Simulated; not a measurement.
GaSb, element substitutions

Take GaSb in the zinc blende structure (space group F-43m, No. 216; a = 6.2141 Å) as the base.

Each row replaces one element on all its sites; cell and atoms are relaxed.

Computed with an electronic-structure code, PBE, PAW, cutoff 420 eV, spin-orbit coupling left out, earlier PAW set.

Task: Only one of these has a band gap. Which?
A. Sb → Mo
B. Sb → As
C. Ga → Zn

Result: B, Sb → As. Computed: Ga → Zn: zero; Sb → Mo: zero; Sb → As: 0.16 eV

Spin-orbit coupling, missing from the scalar runs, can matter with Sb. No phonon test of stability was made. As relaxed here, ZnSb and GaMo are hypothetical phases, not in the database extracts checked. All final runs are without spin polarisation. An odd electron count without spin: ZnSb and GaMo. GaMo has a high density of states at the Fermi level and may be magnetic at this level. A zero or small gap of GaSb and GaAs can be the functional's error rather than a property of the material.
